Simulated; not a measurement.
Take CdSe in the zinc blende structure (space group F-43m, No. 216; a = 6.1964 Å) as the base. Axes: x, y, z lie along the cube axes.

The values are results of DFT with PBE, PAW potentials and a 420 eV plane-wave cutoff, no SOC, not measurements.

Base values:

* **Band gap**: 0.49 eV
* **Electron mass**: 0.052 mₑ (at Γ)

Modification: uniaxial strain ε_zz = −3.00 %, all other strain components held at zero, atoms relaxed at fixed cell.

Q: What happens to the energy relative to the base, stress, band gap and electron mass?

A: The energy increases by 4.8 meV/atom; the stress (xx, yy, zz, yz, xz, xy; compression positive) amounts to (1.28, 1.28, 1.74, 0.00, 0.00, 0.00) GPa; the band gap is nearly the same (0.49 eV against 0.50 eV); the electron mass changes from 0.052 mₑ (at Γ) to 0.053 mₑ along z, 0.058 mₑ across (at Γ).

Effective masses come from finite differences of ±0.01 Å⁻¹. No phonon test of stability was made.
